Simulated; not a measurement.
Bulk modulus B0 of zinc-blende InN (metastable phase) at several levels of theory

No measured value is used here.

Task: Put these levels in order of the bulk modulus B0 that they give for zinc-blende InN (metastable phase), smallest first: B3LYP (VWN-RPA form), Hartree–Fock, PBE, r²SCAN+SOC.

Result: PBE (122 GPa), B3LYP (VWN-RPA form) (130 GPa), r²SCAN+SOC (140 GPa), Hartree–Fock (163 GPa)

Unless a cell is named, each level is at its own relaxed cell (PBE 16.09, r²SCAN+SOC 15.61, B3LYP (VWN-RPA form) 16.01, Hartree–Fock 15.53 Å³/atom).

Each level is taken at its own relaxed cell. Cutoffs and k meshes differ between the levels. The program's density-functional and Hartree–Fock values are scalar-relativistic unless marked +SOC, with PAW data made under PBE.
